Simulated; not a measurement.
An input (r2SCAN/PAW, no spin-orbit coupling):

Input:
```yaml
crystal:
  lattice:
    - [6.0379018074, 0, 0]
    - [-3.0189509037, 5.2289763508, 0]
    - [0, 0, 5.62615911]
  atoms:
    - { symbol: In, position: [0.6666666667, 0.3333333333, 0.9973225549] }
    - { symbol: Ga, position: [0, 0, 0.9987565471] }
    - { symbol: In, position: [0.3333333333, 0.6666666667, 0.9973225549] }
    - { symbol: In, position: [0, 0.6745242751, 0.4978680736] }
    - { symbol: In, position: [0.3254757249, 0.3254757249, 0.4978680736] }
    - { symbol: In, position: [0.6745242751, 0, 0.4978680736] }
    - { symbol: N, position: [0.6666666667, 0.3333333333, 0.3814768345] }
    - { symbol: N, position: [0, 0, 0.3457295718] }
    - { symbol: N, position: [0.3333333333, 0.6666666667, 0.3814768345] }
    - { symbol: N, position: [0, 0.6911632369, 0.8843702938] }
    - { symbol: N, position: [0.3088367631, 0.3088367631, 0.8843702938] }
    - { symbol: N, position: [0.6911632369, 0, 0.8843702938] }
basis: { ecutwfc: 500, ecutrho_ratio: 4, xc_grid: 4, fft_grid_basis: typed }
kpoints: { mp_grid: { grid: [7, 7, 6] } }
hamiltonian:
  xc: r2scan
  dispersion: none
  pseudopotentials: { kind: paw }
scf: { occupations: { method: fermi_dirac, width: 0.05 }, convergence: { dr2_threshold: 0.0000000012 } }
output: { forces: true, stress: true }
checkpoint: { write: state.ck, write_every: 1000 }
```

Problem. Which symmetry and how many k-points will the program report, and about how many plane waves at Γ?

Solution. Space group P31m (ITA 157) with 6 operations, k-points 40 of 294, and 4425 plane waves at Γ.

Each cell is one ordered arrangement of few atoms, which overstates ordering effects compared with a random alloy. Whether these cells are dynamically stable was not tested. The cell was made from InN by this change: x(Ga) = 0.167, 12 atoms, P31m.
